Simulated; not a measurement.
Bond-angle distributions (per cent of the angles at each element, bins of 10°) of a relaxed model of amorphous gallium oxide (Ga28O42) at 4.71 g/cm³. The numbers are results of PBE, scalar-relativistic without spin-orbit coupling (plane waves to 420 eV, PAW), not measurements.

Preparation: random packing, a CHGNet melt and quench, and a DFT relaxation. O atoms were pushed apart under 1.9 Å during the dynamics, to hinder bonds among them. The hot cell started wider than the set density and was brought back towards it in steps. It is the lowest in DFT energy of 2 quenches. It is a model cell: composition and starting density were chosen by hand, and all elements were melted together. No dispersion term was used. Its density started from a set value of 4.70 and ended at 4.71 g/cm³. Cooling (nominally 350 K/ps over its main leg) ran many orders faster than in experiment, which tends to leave more defects and strain. One small periodic cell is one sample of the glass; other quenches scatter about these values. Volume and shape were free in the relaxation.

Bonds are counted up to Ga-Ga 2.68 Å, Ga-O 2.40 Å, O-O 1.58 Å. Two cations that share two anions don't count as bonded, nor two that share one unless they lie closer than Ga-Ga 2.61 Å.

```tsv
angle (°)	at Ga	at O
50-60	0	0
60-70	0	0
70-80	5	0
80-90	15	2
90-100	19	21
100-110	21	10
110-120	20	29
120-130	8	21
130-140	5	13
140-150	1	3
150-160	1	1
160-170	2	0
170-180	2	0
```

They go with these counts of neighbours within the cut-offs, cation contacts included: Ga mean 4.4, most often 4; O mean 2.9, most often 3.
